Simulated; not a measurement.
**Bi2Se3: pressure series**

Start from Bi2Se3 in the Bi2Te3 type structure (space group R-3m, No. 166; a = 4.145 Å, c = 29.266 Å (hexagonal axes)).

Cell and atoms are relaxed at each pressure.

Level of theory: r2SCAN+rVV10, PAW, cutoff 500 eV, spin-orbit coupling left out.

For the base:

The band gap is 0.60 eV.

Task: The aim is a band gap between 0.34 eV and 0.39 eV. Which of these changes reaches it?
(A) pressure 3 GPa
(B) pressure 0.3 GPa
(C) pressure 7.5 GPa
(D) pressure 5 GPa

Result: A, pressure 3 GPa. It gives 0.36 eV; pressure 5 GPa gives 0.29 eV; pressure 7.5 GPa gives 0.22 eV; pressure 0.3 GPa gives 0.56 eV. Changes not listed may reach it too

Spin-orbit coupling, left out here, inverts the band edges of Bi2Se3 at Γ, so these gaps and their fall with pressure can't be carried over to the real material. Load acts through the strain it causes; cell and atoms are relaxed under it. No phonon test of stability was made. Competing high-pressure phases were not computed. The zero or small gap of Bi2Se3 under pressure 5 GPa and Bi2Se3 under pressure 7.5 GPa can change with the level of theory.
